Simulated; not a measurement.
For ZnS (R3m, No. 160, 36 atoms in the primitive rhombohedral cell; a and c are for the hexagonal cell, which is three times as large; start mp-1196782; a measured phase of this formula has another space group), PBE (plane waves, PAW) gives:

- lattice parameter a: 3.849 Å
- lattice parameter c: 169.774 Å
- cohesive energy: 2.91 eV/atom

Problem. What does r²SCAN (PAW) give for the same quantities?

Solution. 
- lattice constant a: 3.810 Å (falls by 1.0 %)
- lattice parameter c: 168.085 Å (falls by 1.0 %)
- cohesive energy: 3.19 eV/atom (rises by 0.28 eV/atom)

Changes are worked out from the printed values.

Unless a cell is named, each level is at its own relaxed cell.

Caveats: the relaxation could not lower the start's symmetry, so the cell can be a saddle point above a distorted one (PBE, r²SCAN). The program's density-functional and Hartree–Fock values are scalar-relativistic unless marked +SOC, with PAW data made under PBE.

A start named mp-… is a Materials Project structure, which need not be a measured phase.
